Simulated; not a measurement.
# A computed series for Te: response to strain

The parent structure is Te (space group P3_121, No. 152; made of chains).

```
CELL_PARAMETERS angstrom
      4.52111     0.00000     0.00000
     -2.26056     3.91540     0.00000
      0.00000     0.00000     5.95492
ATOMIC_POSITIONS crystal
  Te 0.26812 0.00000 0.33333
  Te 0.00000 0.26812 0.66667
  Te 0.73188 0.73188 0.00000
```

Cartesian axes are those of the cell as printed.

Strains are applied to the cell and any free atomic positions relax; under biaxial strain the out-of-plane vector relaxes too.

Method: Kohn–Sham DFT with the PBE functional, run with PAW and 420 eV plane waves, no SOC, earlier PAW set.

Notes on the quantities. pressure: mean of the normal stresses, compression positive.

```csv
case,band gap,pressure,space group,shortest interatomic distance
base,0.23 eV,0.0 GPa,P3_121 (No. 152),2.889 Å
"biaxial strain −2.56 %, plane normal [001], relaxed out of plane",zero,0.5 GPa,P3_121 (No. 152),2.906 Å
"biaxial strain +0.17 %, plane normal [001], relaxed out of plane",0.24 eV,-0.02 GPa,P3_121 (No. 152),2.888 Å
"biaxial strain +3.84 %, plane normal [001], relaxed out of plane",0.49 eV,-0.42 GPa,P3_121 (No. 152),2.862 Å
isotropic strain +2.82 %,0.21 eV,-1.41 GPa,P3_121 (No. 152),2.874 Å
isotropic strain +3.00 %,0.20 eV,-1.47 GPa,P3_121 (No. 152),2.873 Å
uniaxial strain ε_zz = −0.79 %,[?],[?],P3_121 (No. 152),2.889 Å
tensor shear ε_xz = −3.55 %,zero,0.4 GPa,P1 (No. 1),2.873 Å
```

Q: Some entries are withheld; estimate them.

A: 
- uniaxial strain ε_zz = −0.79 %, band gap: 0.26 eV
- uniaxial strain ε_zz = −0.79 %, pressure: 0.28 GPa

With Te present, leaving out spin-orbit coupling can change the band edges. Whether these cells are dynamically stable was not tested. No dispersion term is included, though the crystal is made of layers, chains or molecules, so its spacings can come out too wide. Gaps under 0.05 eV, about the width of the smearing, are given as zero. A zero or small gap of Te can be the functional's error rather than a property of the material.
